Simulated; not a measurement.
ZrH2 (I4/mmm, No. 139), treated with PBEsol (plane waves, PAW).

Settings: plane-wave cutoff 520 eV, 22×22×22 k mesh, Fermi–Dirac smearing 0.05 eV, scalar-relativistic PAW data made under PBE.

Cell (relaxed at this level):

Space group I4/mmm (No. 139); a = b = 3.514 Å, c = 4.340 Å, α = β = γ = 90.00°

| atom | site | symmetry | x | y | z |
|---|---|---|---|---|---|
| Zr | 2a | 4/mmm | 0.0000 | 0.0000 | 0.0000 |
| H | 4d | -4m2 | 0.0000 | 0.5000 | 0.2500 |
(The calculation used a cell of 3 atoms; values per cell refer to that cell.)

### Question
Estimate the bulk modulus that the calculation returns.

### Answer

bulk modulus: 138 GPa

The run finds no gap.

Note: the bulk modulus is −V dP/dV from two relaxed cells at ±2 % in volume; the relaxation could not lower the start's symmetry, so the cell can be a saddle point above a distorted one.

Static lattice: no zero-point or thermal effects.

The program is an electronic-structure code.
